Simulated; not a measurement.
# Al2Au, response to strain

The parent structure is Al2Au (space group Fm-3m, No. 225; relaxed with 0.1 eV smearing).

```xyz
3
Lattice="0.0000 3.0305 3.0305 3.0305 0.0000 3.0305 3.0305 3.0305 0.0000" Properties=species:S:1:pos:R:3 pbc="T T T"
Al     1.5153     1.5153     1.5153
Al     4.5458     4.5458     4.5458
Au     0.0000     0.0000     0.0000
```

Cartesian axes are those of the cell as printed.

Strains are applied to the cell and any free atomic positions relax; under biaxial strain the out-of-plane vector relaxes too; under stress the whole cell relaxes.

The values are results of PBE (PAW; 420 eV plane waves; spin-orbit coupling left out), not measurements.

Notes on the quantities. pressure: mean of the normal stresses, compression positive; energy relative to the base: free energy F.

```csv
variant,pressure,volume per atom,energy relative to the base,space group
base,0.0 GPa,18.56 Å³,0 meV/atom,Fm-3m (No. 225)
"biaxial strain +3.40 %, plane normal [110], relaxed out of plane",-2.9 GPa,19.10 Å³,+19 meV/atom,Immm (No. 71)
isotropic strain +4.98 %,-10.5 GPa,21.47 Å³,+111 meV/atom,Fm-3m (No. 225)
uniaxial strain ε_xx = −0.40 %,0.4 GPa,18.48 Å³,+0.1 meV/atom,I4/mmm (No. 139)
uniaxial strain ε_zz = −2.56 %,2.9 GPa,18.08 Å³,+5.6 meV/atom,I4/mmm (No. 139)
uniaxial strain ε_zz = +1.66 %,?,18.86 Å³,?,I4/mmm (No. 139)
"uniaxial stress, 2 GPa tension along z",–,18.68 Å³,+3.6 meV/atom,I4/mmm (No. 139)
```

Task: Some entries are withheld; estimate them.

Result: 
- uniaxial strain ε_zz = +1.66 %, pressure: -1.7 GPa
- uniaxial strain ε_zz = +1.66 %, energy relative to the base: +2.1 meV/atom

A biaxial case was relaxed in a doubled cell and then solved in the primitive one. Beyond what the load breaks, stability against distortions was not tested.
